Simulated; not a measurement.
We look at the energy of the reaction as written. Reaction: 2 cell B + Au (fcc) → cell A. A negative value means that the right-hand side lies lower.

Cell A: a slab of Au (fcc, Fm-3m) cut along (110), 23 atoms, rectangular cell of 8.32 × 2.94 Å (24.5 Å²), symmetry Pmm2, 15.8 Å thick under 16 Å of vacuum, in-plane vectors held at the crystal's; planes from bottom to top: Au2 × 11 | Au; Au missing from the crystal's sites; spin state with PBE: run without spin, k-point mesh 6×16×1.
```
CELL_PARAMETERS angstrom
      8.31632     0.00000     0.00000
      0.00000     2.94026     0.00000
      0.00000     0.00000    32.17144
ATOMIC_POSITIONS crystal
  Au 0.24973 0.50000 0.25237
  Au 0.75027 0.50000 0.25237
  Au 0.00000 0.00000 0.29201
  Au 0.50000 0.00000 0.29182
  Au 0.25031 0.50000 0.34138
  Au 0.74969 0.50000 0.34138
  Au 0.00000 0.00000 0.38552
  Au 0.50000 0.00000 0.38564
  Au 0.25008 0.50000 0.43182
  Au 0.74992 0.50000 0.43182
  Au 0.00000 0.00000 0.47704
  Au 0.50000 0.00000 0.47728
  Au 0.24902 0.50000 0.52291
  Au 0.75098 0.50000 0.52291
  Au 0.00000 0.00000 0.56878
  Au 0.50000 0.00000 0.56768
  Au 0.24204 0.50000 0.61442
  Au 0.75796 0.50000 0.61442
  Au 0.00000 0.00000 0.66566
  Au 0.50000 0.00000 0.65523
  Au 0.24590 0.50000 0.70662
  Au 0.75410 0.50000 0.70662
  Au 0.50000 0.00000 0.74295
```

Cell B: a slab of Au (fcc, Fm-3m) cut along (110), 11 atoms, rectangular cell of 4.16 × 2.94 Å (12.2 Å²), symmetry Pmmm, 14.5 Å thick under 16 Å of vacuum, in-plane vectors held at the crystal's; planes from bottom to top: Au × 11; all atoms within 0.5 Å of the crystal's sites, so no reconstruction; spin state with PBE: run without spin, k-point mesh 11×16×1.
```yaml
crystal:
  lattice:
    - [4.15816, 0.00000, 0.00000]
    - [0.00000, 2.94026, 0.00000]
    - [0.00000, 0.00000, 30.70131]
  atoms:
    - { symbol: Au, position: [0.00000, 0.00000, 0.26456] }
    - { symbol: Au, position: [0.50000, 0.50000, 0.30606] }
    - { symbol: Au, position: [0.00000, 0.00000, 0.35779] }
    - { symbol: Au, position: [0.50000, 0.50000, 0.40405] }
    - { symbol: Au, position: [0.00000, 0.00000, 0.45244] }
    - { symbol: Au, position: [0.50000, 0.50000, 0.50000] }
    - { symbol: Au, position: [0.00000, 0.00000, 0.54756] }
    - { symbol: Au, position: [0.50000, 0.50000, 0.59595] }
    - { symbol: Au, position: [0.00000, 0.00000, 0.64221] }
    - { symbol: Au, position: [0.50000, 0.50000, 0.69394] }
    - { symbol: Au, position: [0.00000, 0.00000, 0.73544] }
```

Reference: Au (fcc, Fm-3m), 1 atom in the cell, a perfect crystal on lattice vectors that match the other cells', k-point mesh 11×16×31 on the run's own vectors.

Computed with an electronic-structure code (plane waves, PAW), its PAW set soft_1, cutoff 420 eV, 500 eV for r2SCAN. The structures are at rest with PBE, within the held lattices; other levels are single points on them. Neutral cells; Fermi-Dirac smearing of at most 0.10 eV in the solids, energies taken to zero width. The lattices are those relaxed with PBE, so at other levels the solids can be strained, which adds to the spread. The slabs are relaxed till forces fall under 0.03 eV/Å. A dispersion term (D3(BJ), or D4 for r2SCAN) was computed beside these levels and is taken off wherever the name lacks it. Static lattices, no vibrational contributions. Cells are local rest points, mostly with their start's symmetry. Spin-orbit coupling is left out. No correction for cell size. The cells' k-point meshes differ in density, so the last digit is unsettled. Cell A has symmetry Pmm2 and got no random move, so less symmetric positions, which may lie lower, weren't tried.

Levels: PBE, PBE+D3(BJ), RPBE, r2SCAN, r2SCAN+D4.

Task: At which levels does the right-hand side lie lower?

Result: too close to call: PBE (-0.10), PBE+D3(BJ) (-0.04), r2SCAN (-0.10), r2SCAN+D4 (-0.08); downhill: RPBE (-0.12) (values in eV; within 0.10 eV of zero counts as too close to call). All five values are slightly negative. The levels span only 0.08 eV, too little to tell them apart, so RPBE's place just past the margin doesn't set it apart from the others.

The program is a first-principles code.
